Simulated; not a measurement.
## A computed series for SiO2: pressure series

Consider SiO₂ (space group P3_221, No. 154; a = 4.866 Å, c = 5.365 Å).

Cell and atoms are relaxed at each pressure.

Calculations: DFT with LDA, PAW potentials and a 420 eV plane-wave cutoff, scalar-relativistic without spin-orbit coupling.

```tsv
case	density	band gap	electron mass
base	2.72 g/cm³	5.83 eV	0.50 mₑ (at Γ)
pressure −2 GPa	2.53 g/cm³	5.60 eV	0.51 mₑ (at Γ)
pressure −1 GPa	2.64 g/cm³	5.73 eV	0.50 mₑ (at Γ)
pressure 0.9 GPa	2.79 g/cm³	5.91 eV	0.49 mₑ (at Γ)
pressure 2.1 GPa	2.87 g/cm³	6.00 eV	0.48 mₑ (at Γ)
pressure 4.5 GPa	3.00 g/cm³	6.17 eV	0.48 mₑ (at Γ)
pressure 30 GPa	3.86 g/cm³	6.93 eV	0.44 mₑ along c, 0.47 mₑ across (at Γ)
```

Load acts through the strain it causes; cell and atoms are relaxed under it. Masses are band curvatures over ±0.01 Å⁻¹ around the edge. Stability against distortions was not tested. Competing high-pressure phases were not computed.
